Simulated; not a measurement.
Take CuI in the zinc blende structure (space group F-43m, No. 216; a = 6.079 Å) as the base. Axes: x, y, z lie along the cube axes.

The values are results of PBE/PAW, no SOC, not measurements.

Strains are applied to the cell and any free atomic positions relax.

One change was made to it. Results:

```json
[
 {"quantity": "energy relative to the base (free energy F)", "base": "0 meV/atom", "after": "+1.0 meV/atom"},
 {"quantity": "gap character", "base": "direct at Γ", "after": "direct at Γ"},
 {"quantity": "largest internal atomic displacement", "base": "–", "after": "0.015 Å"},
 {"quantity": "valence-band top at Γ (three highest levels, from the VBM)", "base": "0.00, 0.00, 0.00 eV", "after": "0.00, -0.02, -0.03 eV"},
 {"quantity": "shortest interatomic distance", "base": "4.975 bohr", "after": "4.970 bohr"}
]
```

Question: Which change produced these results?
A) tensor shear ε_xy = +1.71 %
B) tensor shear ε_xy = +1.14 %
C) tensor shear ε_xy = +2.00 %

Answer: B, tensor shear ε_xy = +1.14 %. For comparison, the energy relative to the base in the other runs: tensor shear ε_xy = +2.00 % gives +3.0 meV/atom; tensor shear ε_xy = +1.71 % gives +2.2 meV/atom.

Spin-orbit coupling, missing from the scalar runs, can matter with I. Whether these cells are dynamically stable was not tested. All final runs are without spin polarisation. Labels are those of the standard path for the cell's own space group.
